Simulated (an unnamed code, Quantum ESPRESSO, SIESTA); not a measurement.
Code comparison for InN (F-43m, 2 atoms in the cell)

Self-consistent single point.

```yaml
crystal:
  lattice:
    - [0.00000, 2.44413, 2.44413]
    - [2.44413, 0.00000, 2.44413]
    - [2.44413, 2.44413, 0.00000]
  atoms:
    - { symbol: In, position: [0.00000, 0.00000, 0.00000] }
    - { symbol: N, position: [0.25000, 0.25000, 0.25000] }
```

Shared settings, as the unnamed code writes them: kpoints.mp_grid.grid = 4 4 4; scf.occupations.method = fermi_dirac; scf.occupations.width = 0.1 eV. Potentials and cutoffs stand in the table.

```tsv
code	model	pressure (GPa)	cutoff
SIESTA	GGA PBE, numerical atomic orbitals DZP, PseudoDojo PBE standard norm-conserving potentials (rewritten from UPF to PSML)	18.01	grid 300 Ry
Quantum ESPRESSO	PBE, GBRV 1.5 ultrasoft (PBE) pseudopotentials	13.32	40 Ry
unnamed code	PBE, default PAW files	14.69	default
```

No clean gap comes from SIESTA, Quantum ESPRESSO and the unnamed code: levels at the Fermi energy touch, overlap or are partly filled at this smearing. This is a known failure of PBE, which closes the small gap of InN, in reality a semiconductor.

The spread over the programs that give each value: pressure within 4.69 GPa.

SIESTA uses small atom-centred bases, whose incompleteness enters pressures, forces and empty levels differently from a plane-wave cutoff. The unnamed code's pressure is given at a fixed set of plane waves, as the other plane-wave codes print theirs; with its correction for the finite basis it is 15.08 GPa (the shift of 0.38 GPa shows how far the cutoff is from converged). In the pressure, SIESTA (by 4.00) lies more than 1 GPa from the median of the plane-wave programs.

On the base mesh (15 15 15) the same programs gave: the unnamed code pressure 14.38 GPa; Quantum ESPRESSO pressure 13.04 GPa; SIESTA pressure 17.56 GPa.

The values differ from the base mesh's, so the mesh still matters here: the table compares the programs at equal settings.

The starting cell comes from a database of computed structures (which also holds hypothetical and non-ambient phases and stackings), without a prior relaxation at this level. Its lattice was rescaled by a random factor within 2.5 % of one.

Left out of this page: GPAW and FLEUR (not drawn, or without a comparable value).

Keys are those of the unnamed code.
